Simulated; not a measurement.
A periodic model of amorphous Ge₄₈:

```xyz
48
Lattice="10.3156 0.0000 0.0000 0.0000 10.3156 0.0000 0.0000 0.0000 10.3156" Properties=species:S:1:pos:R:3 pbc="T T T"
Ge     4.2382     7.6471     2.3895
Ge     0.6185     6.8133     2.3390
Ge     5.8351     7.6599     6.8439
Ge     6.7219     2.6135     0.6340
Ge     3.0872     0.5312     7.7635
Ge     6.1363     9.4971     2.6357
Ge     8.6092     6.1557     4.4419
Ge     0.1776     4.3416     3.8400
Ge     9.9926     5.2536     7.4755
Ge     2.4038     1.3636     3.5660
Ge     0.2535     9.0188     8.8130
Ge     1.7252     7.8965     5.0886
Ge     4.5812     5.3939     3.6564
Ge     2.6985     2.5468     1.3316
Ge     9.0329     7.5839    10.2065
Ge     3.3427     8.4314     7.0148
Ge     7.8376     9.1601     6.4450
Ge     0.3640     1.9944     4.9691
Ge     5.9647     0.1355     0.2053
Ge     1.1390     2.1463     7.3353
Ge     6.4334     6.3225     1.4360
Ge     4.9175     3.1699     2.5132
Ge     2.7913     5.9848     0.7475
Ge     7.1710     0.5581     8.1921
Ge     6.8998     6.6968     9.1078
Ge     7.9195     3.8528     6.7906
Ge     8.5595     0.6248     4.7186
Ge     4.9557     1.1222     4.1440
Ge     2.0268     8.7938     0.5219
Ge     8.3954     7.8218     2.3481
Ge     9.6035     1.1015     8.8011
Ge     2.3223     6.6198     8.5747
Ge     2.2770     5.4035     4.6936
Ge     4.6416     7.8859     9.9140
Ge     6.1266     5.5027     5.6451
Ge     1.3700     9.4208     2.9793
Ge     6.5208     4.1783     8.9671
Ge     0.3473     3.6599     1.3416
Ge     4.7828     3.9623     7.2031
Ge     9.2923    10.1455     2.5137
Ge     9.1169     1.7484     0.8470
Ge     0.1618     5.5574     9.9969
Ge     3.4663     0.5258    10.2261
Ge     2.2236     4.4951     7.0815
Ge     5.1643     1.4849     6.7355
Ge     7.1482     2.6766     4.6031
Ge     7.7614     4.2394     2.5789
Ge     9.9385     7.6597     6.5965
```

These are PBE, scalar-relativistic without spin-orbit coupling (plane waves to 420 eV, PAW) values and carry that method's errors.

A CHGNet melt-quench gave the starting glass, which DFT then relaxed. The hot cell started wider than the set density and was brought back towards it in steps. It is the lowest in DFT energy of 4 quenches. It is a model cell: composition and starting density were chosen by hand, and all elements were melted together. No dispersion term was used. A short ab initio anneal came between quench and relaxation. Its density started from a set value of 4.87 and ended at 5.27 g/cm³. Cooling (nominally 19 K/ps over its main leg) ran many orders faster than in experiment, which tends to leave more defects and strain. Values belong to this one cell and scatter from quench to quench. The volume was free in the relaxation, at fixed shape. Stress components on the final sampling reach 1.2 GPa. On a 2×2×2 Γ-centred mesh force components of up to 0.29 eV/Å stay, since the relaxation ran on one k-point at (1/4, 1/4, 1/4).

Bonds are counted up to Ge-Ge 2.85 Å.

Question: Give the coordination numbers, mean bond lengths and angles.

Answer: 
The mean coordination of Ge is 4.08 (1 with 2, 3 with 3, 36 with 4, 7 with 5, 1 with 6). The mean Ge-Ge bond is 2.609 Å (spread 0.088 Å, 98 counted) and the bond angle at Ge is mean 106.6°, spread 18.8°.

Question: Which atoms depart from the most common coordination of their element?

Answer: Ge1 has 5 (Ge13 2.61 Å, Ge6 2.66 Å, Ge21 2.74 Å, Ge23 2.75 Å, Ge34 2.83 Å); Ge2 has 3 (Ge30 2.73 Å, Ge36 2.79 Å, Ge23 2.82 Å; Ge8 at 2.93 Å just beyond); Ge4 has 5 (Ge37 2.53 Å, Ge41 2.56 Å, Ge19 2.63 Å, Ge22 2.66 Å, Ge47 2.74 Å); Ge23 has 3 (Ge32 2.61 Å, Ge1 2.75 Å, Ge2 2.82 Å; Ge42 at 2.87 Å just beyond; Ge29 at 2.92 Å just beyond; Ge34 at 2.89 Å just beyond); Ge25 has 5 (Ge37 2.55 Å, Ge15 2.56 Å, Ge34 2.68 Å, Ge3 2.68 Å, Ge21 2.71 Å); Ge28 has 5 (Ge22 2.62 Å, Ge45 2.63 Å, Ge10 2.63 Å, Ge46 2.73 Å, Ge6 2.73 Å); Ge29 has 3 (Ge43 2.58 Å, Ge36 2.62 Å, Ge11 2.70 Å; Ge23 at 2.92 Å just beyond; Ge34 at 2.92 Å just beyond); Ge30 has 6 (Ge40 2.50 Å, Ge15 2.55 Å, Ge21 2.63 Å, Ge7 2.68 Å, Ge2 2.73 Å, Ge6 2.83 Å); Ge34 has 2 (Ge25 2.68 Å, Ge1 2.83 Å; Ge23 at 2.89 Å just beyond; Ge32 at 2.96 Å just beyond; Ge29 at 2.92 Å just beyond; Ge19 at 2.95 Å just beyond); Ge35 has 5 (Ge3 2.49 Å, Ge13 2.52 Å, Ge39 2.57 Å, Ge26 2.69 Å, Ge7 2.83 Å); Ge36 has 5 (Ge40 2.54 Å, Ge10 2.55 Å, Ge29 2.62 Å, Ge12 2.63 Å, Ge2 2.79 Å); Ge44 has 5 (Ge33 2.56 Å, Ge32 2.60 Å, Ge20 2.60 Å, Ge39 2.62 Å, Ge9 2.69 Å).
